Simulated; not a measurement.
Input:

```
CELL_PARAMETERS angstrom
      0.09507     2.46816     2.46816
      2.46816     0.09507     2.46816
      2.46816     2.46816     0.09507
ATOMIC_POSITIONS crystal
  B  0.00114 0.00114 0.00114
  As 0.24886 0.24886 0.24886
```

Method: r2SCAN with spin-orbit coupling, rigid bands (plane waves, PAW). Condition of this run: uniaxial stress along [111] of -16 GPa (compression positive) (the target of the relaxation). Geometry: cell and atoms relaxed with PBEsol, then loaded as said.

Predict the electron conductivity mass (n e² τ/σxx, with x a cubic axis) at 300 K, and say whether it is lighter or heavier along [111].

0.34 mₑ from σxx (the same for y and z). The tensor has positive off-diagonal terms, so electrons are lighter along [111] than across it.

Predict the hole conductivity mass (n e² τ/σxx) at 300 K, and say whether it is lighter or heavier along [111].

0.31 mₑ from σxx (the same for y and z). Here the off-diagonal terms are negative, so holes are heavier along [111] than across it.

And the band gap?

1.09 eV at this level; semilocal functionals usually fall short of the measured gap.

Rigid bands, one relaxation time for all states, no polarons. Geometry: cell and atoms relaxed with PBEsol.
